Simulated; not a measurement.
Subject: the energy of the planar defects of cell A: its excess over the perfect crystal divided by two times its cross-section, so a mean of the two. Reaction: 44 Ir (fcc) → cell A.

Cell A: a periodic cell of Ir (fcc, Fm-3m) with two planar defects parallel to (311), composition Ir44, 24.9 Å² in cross-section and 25.9 Å long, its in-plane vectors held at the host's; spin state with PBE: run without spin, k-point mesh 13×4×2.
```xyz
44
Lattice="2.7377 0.0000 0.0000 0.0000 9.0801 0.0000 0.0000 0.0000 25.9245" Properties=species:S:1:pos:R:3 pbc="T T T"
Ir     2.7377     9.0650     0.5892
Ir     0.0000     4.9616     2.9498
Ir     2.7377     3.3026     6.4918
Ir     2.7377     1.6455     9.9752
Ir     0.0000     8.2566     8.8264
Ir     0.0000     6.6017    12.2536
Ir     1.3689     4.5249     0.5892
Ir     1.3689     2.8946     4.1655
Ir     1.3689     1.2374     7.6489
Ir     1.3689     7.8426     6.4918
Ir     1.3689     6.1855     9.9752
Ir     1.3689     0.4215     2.9498
Ir     1.3689     7.0184     1.8872
Ir     1.3689     5.3635     5.3143
Ir     1.3689     3.7165     8.8264
Ir     1.3689     2.0617    12.2536
Ir     1.3689     8.6585    11.1910
Ir     2.7377     2.4783     1.8872
Ir     0.0000     0.8235     5.3143
Ir     0.0000     7.4346     4.1655
Ir     2.7377     5.7775     7.6489
Ir     0.0000     4.1185    11.1910
Ir     0.0000     0.0151    13.5515
Ir     2.7377     4.1185    15.9120
Ir     2.7377     5.7775    19.4541
Ir     2.7377     7.4346    22.9375
Ir     2.7377     0.8235    21.7887
Ir     2.7377     2.4783    25.2158
Ir     1.3689     4.5551    13.5515
Ir     1.3689     6.1855    17.1278
Ir     1.3689     7.8426    20.6112
Ir     1.3689     1.2374    19.4541
Ir     1.3689     2.8946    22.9375
Ir     1.3689     8.6585    15.9120
Ir     1.3689     2.0617    14.8494
Ir     1.3689     3.7165    18.2766
Ir     1.3689     5.3635    21.7887
Ir     1.3689     7.0184    25.2158
Ir     1.3689     0.4215    24.1532
Ir     0.0000     6.6017    14.8494
Ir     2.7377     8.2566    18.2766
Ir     2.7377     1.6455    17.1278
Ir     2.7377     3.3026    20.6112
Ir     0.0000     4.9616    24.1532
```

Reference: Ir (fcc, Fm-3m), 2 atoms in the cell, the relaxed perfect crystal repeated, atoms not moved again; spin state with PBE: run without spin, k-point mesh 13×4×30 on the run's own vectors.

Plane-wave PAW calculations with the program, its default PAW set, cutoff 420 eV, 500 eV for r2SCAN. The structures are at rest with PBE, within the held lattices; other levels are single points on them. Neutral cells; Fermi-Dirac smearing of at most 0.10 eV in the solids, energies taken to zero width. The lattices are those relaxed with PBE, so at other levels the solids can be strained, which adds to the spread. Larger cells are relaxed from a start prepared with the learned potential CHGNet, on a coarser mesh till forces fall under 0.03 eV/Å, which some starts already meet. A dispersion term (D3(BJ), or D4 for r2SCAN) was computed beside these levels and is taken off wherever the name lacks it. The PAW files were made for PBE and serve at the other functionals too. Space groups of crystals are read within 0.01 Å. No zero-point or thermal terms. The structures are the rest points that the relaxations reached, not proven lowest. Spin-orbit coupling is left out. No correction for cell size. The meshes may leave some tens of mJ/m² unsettled. Cell A has symmetry Cmcm within 0.02 Å and got no random move, so less symmetric positions, which may lie lower, weren't tried. Values are rounded to 10 mJ/m².

### Question
Predict the value from PBE.

### Answer
590 mJ/m², for 44 Ir (fcc) → cell A.

### Question
What do the other levels give, and how wide is the spread?

### Answer
```tsv
Method	value (mJ/m²)	less PBE
r2SCAN	620	30
```

The levels shown span only 30 mJ/m², too little to tell them apart.
